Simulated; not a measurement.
Start of a relaxation of zinc blende BeS, (111) cell, strained to ZnO (held in plane at the lattice of ZnO):

```
CELL_PARAMETERS angstrom
      3.26558     0.00000     0.00000
     -1.63279     2.82807     0.00000
      0.00000     0.00000     8.70389
ATOMIC_POSITIONS crystal
  Be 0.00000 0.00000 0.00000
  S  0.00000 0.00000 0.25000
  Be 0.33333 0.66667 0.33333
  S  0.33333 0.66667 0.58333
  Be 0.66667 0.33333 0.66667
  S  0.66667 0.33333 0.91667
```

Level of theory: PBE (plane waves to 420 eV, PAW). Scalar-relativistic, without spin–orbit coupling. Its k-point mesh 12×12×4, Fermi–Dirac width 0.01 eV.

Held fixed: cell quantities a, b, angles; free forces relaxed under 0.01 eV/Å.

Task: What does it relax into, and how much energy is released?

Result: The energy falls by 0.044 eV, and the end has space group R3m, which the start had and the run cannot lower.

```
CELL_PARAMETERS angstrom
      3.26558     0.00000     0.00000
     -1.63279     2.82807     0.00000
      0.00000     0.00000     8.62441
ATOMIC_POSITIONS crystal
  Be 0.00000 0.00000 0.00303
  S  0.00000 0.00000 0.24697
  Be 0.33333 0.66667 0.33637
  S  0.33333 0.66667 0.58030
  Be 0.66667 0.33333 0.66970
  S  0.66667 0.33333 0.91363
```
